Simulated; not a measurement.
## CaNi2: uniaxial strain ε_xx = −2.04 %

Start from CaNi2 in the cubic Laves (MgCu2 type) structure (space group Fd-3m, No. 227; a = 7.0666 Å; non-magnetic; a cell from a computed database, its experimental status unchecked). Axes: x, y, z lie along the cube axes.

Now apply this change: uniaxial strain ε_xx = −2.04 %, all other strain components held at zero, atoms relaxed at fixed cell.

Level of theory: PBEsol/PAW, no spin-orbit coupling. k-mesh 12×12×12 (Γ-centred); smearing 0.05 eV (Fermi–Dirac).

The volume per atom shrinks by 0.30 Å³ to 14.40 Å³ and the space group goes from Fd-3m (No. 227) to I4_1/amd (No. 141). The shortest interatomic distance shrinks by 0.025 Å, from 2.498 Å to 2.473 Å and the energy grows by 3.1 meV/atom. The pressure (mean of the normal stresses, compression positive) goes from zero to 2.3 GPa and the band gap stays zero. The stress (xx, yy, zz, yz, xz, xy; compression positive) is (3.4, 1.7, 1.7, 0.0, 0.0, 0.0) GPa (rough).

Final structure:

```
CELL_PARAMETERS angstrom
      0.00000     3.53332     3.53332
      3.46124     0.00000     3.53332
      3.46124     3.53332     0.00000
ATOMIC_POSITIONS crystal
  Ca 0.50000 0.50000 0.50000
  Ca 0.75000 0.75000 0.75000
  Ni 0.12500 0.12500 0.12500
  Ni 0.62500 0.12500 0.12500
  Ni 0.12500 0.12500 0.62500
  Ni 0.12500 0.62500 0.12500
```

Without a gap, meshes like the base's 12×12×12 leave anisotropic stresses uncertain by several tenths of a GPa, and small strain energies with them. Whether these cells are dynamically stable was not tested. Seeded moments were not kept for the base. All final runs are without spin polarisation.
